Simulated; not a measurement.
A periodic model of molten alumina (Al$_{40}$O$_{60}$): The frame is taken from the liquid, at a set temperature of 3000 K (mean kinetic temperature of the stretch 3097 K), run with the CHGNet potential and a short-range wall. O atoms were pushed apart under 1.9 Å during the dynamics, to hinder bonds among them. The volume is set by the preparation, not predicted. It is a model cell: composition and starting density were chosen by hand, and all elements were melted together. The stretch lasted under a few ps.

```
Al2O3
1.0
   10.35581     0.00000     0.00000
    0.00000    10.35581     0.00000
    0.00000     0.00000    10.35581
Al O
40 60
Direct
  0.53442   0.63481   0.43002
  0.08092   0.78348   0.95273
  0.25462   0.10045   0.25483
  0.10166   0.66368   0.41710
  0.57991   0.02610   0.04956
  0.55261   0.55746   0.19887
  0.20004   0.23758   0.80626
  0.29929   0.00193   0.98247
  0.16810   0.33579   0.27196
  0.49247   0.91583   0.58367
  0.86581   0.29220   0.35702
  0.15695   0.93382   0.45090
  0.21710   0.94825   0.68520
  0.72596   0.42183   0.69404
  0.44398   0.49338   0.98834
  0.96826   0.57522   0.67811
  0.08079   0.86467   0.23462
  0.63062   0.92538   0.82163
  0.38367   0.21382   0.57707
  0.96728   0.33961   0.85773
  0.81528   0.52822   0.37062
  0.38165   0.75200   0.90639
  0.13542   0.55560   0.89090
  0.50451   0.68517   0.68535
  0.49861   0.40826   0.76586
  0.69288   0.83325   0.20683
  0.85260   0.82276   0.42119
  0.92357   0.04057   0.99188
  0.65846   0.16271   0.57568
  0.59176   0.33242   0.30382
  0.66197   0.67322   0.93526
  0.41247   0.84027   0.19270
  0.83700   0.33366   0.07812
  0.86576   0.81175   0.75487
  0.23834   0.58931   0.13428
  0.95250   0.09675   0.61867
  0.37093   0.24963   0.04386
  0.23805   0.46818   0.53963
  0.91247   0.60130   0.09474
  0.51766   0.09392   0.35919
  0.82450   0.19739   0.50739
  0.01073   0.22293   0.75591
  0.31847   0.15199   0.40227
  0.81492   0.00073   0.66051
  0.74788   0.30785   0.23999
  0.22274   0.68337   0.86605
  0.89540   0.42845   0.70918
  0.75586   0.69549   0.34244
  0.61016   0.52874   0.66566
  0.27710   0.49426   0.97444
  0.71114   0.77471   0.80734
  0.28017   0.24091   0.17497
  0.51919   0.85777   0.94019
  0.62764   0.51592   0.95594
  0.38299   0.59167   0.55511
  0.14790   0.39847   0.79514
  0.82023   0.51231   0.19579
  0.08341   0.66352   0.08906
  0.62536   0.28979   0.72080
  0.98554   0.33308   0.24233
  0.57489   0.02836   0.67070
  0.94740   0.92897   0.85768
  0.77370   0.41643   0.48176
  0.89812   0.19769   0.01450
  0.98912   0.46745   0.00383
  0.06031   0.92091   0.06758
  0.33126   0.90936   0.52398
  0.22814   0.91728   0.84097
  0.44459   0.66575   0.28498
  0.03785   0.83417   0.45755
  0.46810   0.61438   0.86566
  0.21765   0.18446   0.96230
  0.25317   0.12133   0.69632
  0.82836   0.91469   0.30357
  0.59850   0.70505   0.12824
  0.71642   0.96795   0.96814
  0.60984   0.48868   0.34109
  0.44422   0.33133   0.91817
  0.09381   0.02545   0.28819
  0.83650   0.72131   0.01984
  0.21373   0.49072   0.25587
  0.38275   0.38029   0.63055
  0.96662   0.66397   0.81596
  0.78070   0.37313   0.91775
  0.34640   0.72315   0.08287
  0.46163   0.10735   0.97841
  0.44495   0.84852   0.71767
  0.54676   0.92806   0.18094
  0.88918   0.71256   0.60147
  0.18945   0.34007   0.44130
  0.31879   0.96650   0.15738
  0.21688   0.78495   0.29018
  0.50875   0.25408   0.46331
  0.95333   0.60565   0.36473
  0.58323   0.75177   0.52969
  0.56862   0.16280   0.20587
  0.50317   0.40466   0.16162
  0.10476   0.02972   0.58774
  0.09981   0.61065   0.57953
  0.59369   0.00675   0.45396
```

The numbers are results of PBE, scalar-relativistic without spin-orbit coupling (plane waves to 420 eV, PAW), not measurements. Sampling: the zone centre alone; Fermi-Dirac width 0.1 eV; no spin polarisation.

Problem. What static pressure (without the ions' kinetic part) does the frame have on this sampling and cutoff?

Solution. 4.41 GPa

Problem. What forces act on the atoms?

Solution. 
| atom | Fx | Fy | Fz |
|---|---|---|---|
| Al1 | -1.83 | -2.03 | -0.21 |
| Al2 | -1.92 | 1.81 | -1.50 |
| Al3 | -0.87 | -2.56 | 1.22 |
| Al4 | -1.39 | 0.51 | -0.50 |
| Al5 | 1.05 | 0.80 | 1.47 |
| Al6 | 1.88 | 2.68 | -0.09 |
| Al7 | -2.03 | -0.08 | -1.36 |
| Al8 | -0.26 | 2.75 | -1.52 |
| Al9 | -2.72 | 1.38 | 0.99 |
| Al10 | 1.96 | -0.36 | -5.59 |
| Al11 | -0.39 | -0.68 | 2.14 |
| Al12 | 4.27 | 4.02 | -0.88 |
| Al13 | 2.57 | 2.21 | -1.58 |
| Al14 | 4.15 | -1.39 | -0.69 |
| Al15 | 2.51 | -1.76 | 0.01 |
| Al16 | -1.52 | 1.04 | -2.73 |
| Al17 | -1.42 | 0.98 | -2.72 |
| Al18 | -0.76 | 1.35 | -1.34 |
| Al19 | -3.10 | 0.26 | -1.04 |
| Al20 | -3.40 | 3.18 | 1.06 |
| Al21 | -3.13 | 2.64 | -2.44 |
| Al22 | -1.52 | 1.10 | 0.22 |
| Al23 | -2.13 | -6.00 | 0.85 |
| Al24 | 0.24 | -2.43 | -2.80 |
| Al25 | 0.33 | -1.29 | -1.47 |
| Al26 | 2.15 | -3.27 | 1.10 |
| Al27 | 0.96 | -6.53 | 6.12 |
| Al28 | -0.19 | -3.58 | -1.82 |
| Al29 | 1.31 | -1.34 | 1.37 |
| Al30 | -0.52 | -2.69 | -1.87 |
| Al31 | 1.89 | 1.64 | 3.94 |
| Al32 | -0.85 | -7.27 | 1.31 |
| Al33 | -0.97 | 3.70 | 2.33 |
| Al34 | 1.90 | 0.49 | -1.83 |
| Al35 | 0.12 | 2.09 | -1.68 |
| Al36 | -2.54 | 1.78 | 2.17 |
| Al37 | 1.89 | -0.45 | -2.84 |
| Al38 | 2.41 | 0.97 | 1.63 |
| Al39 | 1.23 | -2.00 | 0.00 |
| Al40 | -3.73 | 4.50 | -5.27 |
| O41 | 1.33 | -1.88 | -0.24 |
| O42 | 0.94 | -5.07 | -1.87 |
| O43 | 1.26 | -3.01 | 0.09 |
| O44 | 0.94 | -1.23 | -0.20 |
| O45 | 0.02 | -2.01 | -0.23 |
| O46 | -0.14 | 4.67 | -0.85 |
| O47 | 0.18 | 0.90 | 0.07 |
| O48 | -2.84 | 2.20 | 0.62 |
| O49 | -2.87 | 2.24 | 1.66 |
| O50 | -0.53 | -0.09 | 4.46 |
| O51 | -1.82 | -0.58 | -1.37 |
| O52 | -2.01 | 1.10 | 2.73 |
| O53 | -1.94 | 0.30 | 0.41 |
| O54 | -1.03 | -1.82 | 1.42 |
| O55 | 0.09 | 1.17 | -0.82 |
| O56 | -0.57 | 2.61 | 0.37 |
| O57 | -0.79 | -0.85 | -1.47 |
| O58 | 0.27 | 1.44 | -0.27 |
| O59 | -0.23 | -1.52 | -1.81 |
| O60 | 2.39 | -1.73 | 1.22 |
| O61 | 0.76 | 2.64 | 3.23 |
| O62 | 1.31 | -1.08 | 0.26 |
| O63 | 1.47 | -0.63 | 0.49 |
| O64 | 1.80 | -1.96 | -0.22 |
| O65 | 1.46 | -1.06 | -2.13 |
| O66 | -0.14 | -0.12 | 0.21 |
| O67 | -4.17 | 0.75 | 0.07 |
| O68 | 0.76 | -0.41 | 5.06 |
| O69 | -0.23 | 1.04 | 1.82 |
| O70 | -3.01 | -3.09 | -1.99 |
| O71 | -0.87 | 1.81 | -4.10 |
| O72 | 1.28 | -2.27 | 0.39 |
| O73 | 4.97 | 2.65 | -0.25 |
| O74 | -1.13 | 3.95 | -6.05 |
| O75 | 2.02 | 0.23 | -2.27 |
| O76 | 1.52 | 2.66 | 1.17 |
| O77 | -0.81 | 3.77 | 2.96 |
| O78 | 0.32 | 2.48 | -2.37 |
| O79 | 2.46 | 0.66 | 2.18 |
| O80 | -1.95 | 1.56 | -0.32 |
| O81 | 0.38 | 1.45 | 0.81 |
| O82 | -1.40 | -2.12 | 1.94 |
| O83 | 2.85 | 0.92 | 3.00 |
| O84 | 1.37 | -1.30 | -0.42 |
| O85 | -0.56 | 0.12 | -2.01 |
| O86 | -3.78 | -0.47 | -0.35 |
| O87 | -0.98 | -4.72 | 4.42 |
| O88 | 2.98 | 0.37 | 2.51 |
| O89 | -2.24 | 2.03 | 0.40 |
| O90 | -0.31 | 0.73 | 1.62 |
| O91 | -2.44 | 3.44 | -1.46 |
| O92 | -1.07 | -1.06 | 2.15 |
| O93 | 4.15 | -1.24 | -0.85 |
| O94 | 6.14 | 1.73 | 0.29 |
| O95 | -0.80 | 2.37 | 2.82 |
| O96 | -1.57 | -0.27 | 1.80 |
| O97 | -2.86 | -0.52 | -2.61 |
| O98 | -2.23 | -2.00 | -2.14 |
| O99 | 4.19 | -2.89 | -0.99 |
| O100 | 2.10 | -3.10 | 2.83 |
(forces in eV/Å)
